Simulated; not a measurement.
## (Cd,Hg)Te: Cd5Hg3Te8

A 16-atom cell of (Cd,Hg)Te started in the zinc blende structure, site fractions Cd 0.625, Hg 0.375, short-range order -0.07 in the first shell of the mixed sites (0 is random, a negative value favours unlike neighbours), space group R3m at the end, an ordered arrangement that its symmetry holds.

The mixing enthalpy is taken against the end members in the zinc blende type, relaxed in the same cell and mesh.

Level of theory: PBE (plane waves to 420 eV, PAW). Scalar-relativistic, without spin–orbit coupling; with elements this heavy it can move edges by tenths of an eV. Its k-point mesh 4×4×4, Fermi–Dirac width 0.01 eV.

The volume per atom is 36.46 Å³. The Cd–Te bonds is 2.868 Å on average, from 2.866 to 2.869 (20) and the Hg–Te bonds comes out as 2.878 Å on average, from 2.876 to 2.880 (12). The mixing enthalpy per site of the mixed sublattice is 6 meV, the departure of the mean lattice parameter from Vegard's line is under 0.15 %, inside the noise of the relaxations and the PBE gap over the mesh and listed points off it is closed or nearly so.

```yaml
crystal:
  lattice:
    - [0.00000, 6.63354, 6.63354]
    - [6.63354, 0.00000, 6.63354]
    - [6.62995, 6.62995, 0.00359]
  atoms:
    - { symbol: Hg, position: [0.99998, 0.00013, 0.99991] }
    - { symbol: Cd, position: [0.99956, 0.99997, 0.50051] }
    - { symbol: Hg, position: [0.99998, 0.49998, 0.99991] }
    - { symbol: Cd, position: [0.99970, 0.49970, 0.50091] }
    - { symbol: Cd, position: [0.50025, 0.00025, 0.99924] }
    - { symbol: Cd, position: [0.49997, 0.99997, 0.50051] }
    - { symbol: Hg, position: [0.50013, 0.49998, 0.99991] }
    - { symbol: Cd, position: [0.49997, 0.49956, 0.50051] }
    - { symbol: Te, position: [0.12587, 0.12424, 0.12566] }
    - { symbol: Te, position: [0.12548, 0.12544, 0.62360] }
    - { symbol: Te, position: [0.12464, 0.62464, 0.12607] }
    - { symbol: Te, position: [0.12548, 0.62548, 0.62360] }
    - { symbol: Te, position: [0.62424, 0.12424, 0.12566] }
    - { symbol: Te, position: [0.62508, 0.12508, 0.62475] }
    - { symbol: Te, position: [0.62424, 0.62587, 0.12566] }
    - { symbol: Te, position: [0.62544, 0.62548, 0.62360] }
```
